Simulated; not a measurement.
```
CELL_PARAMETERS angstrom
      6.62873     0.00000     0.00000
     -3.31436     5.74064     0.00000
      0.00000     0.00000     8.02800
ATOMIC_POSITIONS crystal
  Si 0.45390 0.00000 0.83333
  Si 0.00000 0.45390 0.16667
  Si 0.54610 0.54610 0.50000
  Te 0.36001 0.32348 0.77038
  Te 0.67652 0.03653 0.10371
  Te 0.96347 0.63999 0.43705
  Te 0.03653 0.67652 0.89629
  Te 0.32348 0.36001 0.22962
  Te 0.63999 0.96347 0.56295
```

No spin polarisation.

Computed with PBE, PAW, 420 eV (spin-orbit coupling left out), earlier PAW set. Γ-centred 6×6×4 mesh, Fermi–Dirac width 0.05 eV.

Predict the electron mass, smallest direct gap and band gap.


- Electron mass = 0.19 mₑ along k, 0.90 mₑ across (off the special points)
- Smallest direct gap = 0.89 eV
- Band gap = 0.74 eV

With Te present, leaving out spin-orbit coupling can change the band edges. Effective masses come from finite differences of ±0.01 Å⁻¹. Along k means along the line from Γ to the band edge. Whether these cells are dynamically stable was not tested. The cell was made from SiO2 by this change: O → Te; the result is a hypothetical phase, not in the database extracts checked.
